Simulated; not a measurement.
# BaZrO3 under a change: tensor shear ε_xy = +1.67 %

Start from BaZrO₃ in the cubic perovskite structure (space group Pm-3m, No. 221; a = 4.2272 Å). Axes: x, y, z lie along the cube axes.

It is then changed as follows: tensor shear ε_xy = +1.67 % (engineering shear γ = 0.0334); the atoms relax in the strained cell.

Level of theory: Kohn–Sham DFT with the PBE functional, run with PAW and 420 eV plane waves, scalar-relativistic without spin-orbit coupling. k-mesh 8×8×8 (Γ-centred); smearing 0.05 eV (Fermi–Dirac).

| quantity | base | changed | shift |
|---|---|---|---|
| volume per atom | 15.11 Å³ | 15.10 Å³ | -0.004 Å³ |
| shortest interatomic distance | 2.114 Å | 2.114 Å | 0.000 Å |
| energy relative to the base (free energy F) | 0 meV/atom | +4.4 meV/atom | +4.4 meV/atom |
| pressure (mean of the normal stresses, compression positive) | 0.1 kbar | 0.6 kbar | +0.5 kbar |
| band gap | 3.18 eV | 3.04 eV | -0.14 eV |
| gap character | – | indirect, T → Γ | – |
| stress (xx, yy, zz, yz, xz, xy; compression positive) | – | (0.06, 0.06, 0.06, 0.00, 0.00, -2.79) GPa | – |

Final structure:

```
CELL_PARAMETERS angstrom
      4.22716     0.07059     0.00000
      0.07059     4.22716     0.00000
      0.00000     0.00000     4.22716
ATOMIC_POSITIONS crystal
  Ba 0.00000 0.00000 0.00000
  Zr 0.50000 0.50000 0.50000
  O  0.50000 0.00000 0.50000
  O  0.00000 0.50000 0.50000
  O  0.50000 0.50000 0.00000
```

Stability against distortions was not tested. Labels are those of the standard path for the cell's own space group.
